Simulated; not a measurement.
Parameter sweep on a (111) slab of TiB2 (cut from a parent of space group no. 191; 15 atoms in the cell)

```
CELL_PARAMETERS angstrom
      4.52198     0.00000     0.00000
      1.35023     4.31568     0.00000
      0.00000     0.00000    18.16510
ATOMIC_POSITIONS crystal
  Ti 0.49656 0.40872 0.36801
  Ti 0.90654 0.81869 0.44343
  Ti 0.31652 0.22867 0.51885
  Ti 0.72650 0.63865 0.59428
  Ti 0.13648 0.04863 0.66970
  B  0.62491 0.87039 0.33030
  B  0.95824 0.53706 0.33030
  B  0.03489 0.28037 0.40572
  B  0.36822 0.94704 0.40572
  B  0.44487 0.69035 0.48114
  B  0.77820 0.35702 0.48114
  B  0.85484 0.10033 0.55657
  B  0.18818 0.76700 0.55657
  B  0.26482 0.51031 0.63199
  B  0.59816 0.17697 0.63199
```

Base run A: PBE, PAW files, self-consistent single point.

Its settings: basis.ecutwfc = 420 eV; kpoints.mp_grid.grid = 5 5 1; hamiltonian.xc = pbe; hamiltonian.pseudopotentials = {kind: paw} (the program's default PAW files); scf.occupations.method = cold; scf.occupations.width = 0.05 eV; efield.axis = 3; efield.dipole_correction = true.

The starting cell comes from a database of computed structures (which also holds hypothetical and non-ambient phases and stackings), without a prior relaxation at this level. The slab is cut from that crystal, and its faces are unrelaxed. Its lattice was rescaled in the plane by a random factor within 2.5 % of one. Spin polarisation is off. In the base run, forces exceed 1 eV/Å.

ΔF is the free energy per atom less that of run A. 

```tsv
run	kpoints.mp_grid.grid, scf.occupations.width	ΔF (meV/atom)	largest force (eV/Å)	TS (meV/atom)	k-points
A	5 5 1, 0.05 eV	0.00	2.910	0.2	9
B	3 3 1, 0.03 eV	8.1	2.825	0.4	4
C	3 3 1, 0.1 eV	7.1	2.813	1.4	4
D	3 3 1, 0.3 eV	4.9	2.805	2.1	4
E	4 4 1, 0.03 eV	-0.49	2.951	0.0	7
F	4 4 1, 0.1 eV	-0.72	2.927	0.3	7
G	4 4 1, 0.3 eV	-0.36	2.928	-0.5	7
H	5 5 1, 0.03 eV	0.05	2.916	0.0	9
I	5 5 1, 0.1 eV	-0.11	2.912	-0.2	9
J	5 5 1, 0.3 eV	0.32	2.918	0.1	9
K	6 6 1, 0.03 eV	-0.29	2.967	0.1	13
L	6 6 1, 0.1 eV	-0.29	2.947	-0.4	13
M	6 6 1, 0.3 eV	0.43	2.919	-0.2	13
```

Run L against A: The free energy is nearly the same (within 1 meV/atom) and the largest force goes from 2.910 to 2.947 eV/Å.

Run D against A: The free energy goes up by 4.9 meV/atom and the largest force goes from 2.910 to 2.805 eV/Å.

Keys are those of the program.
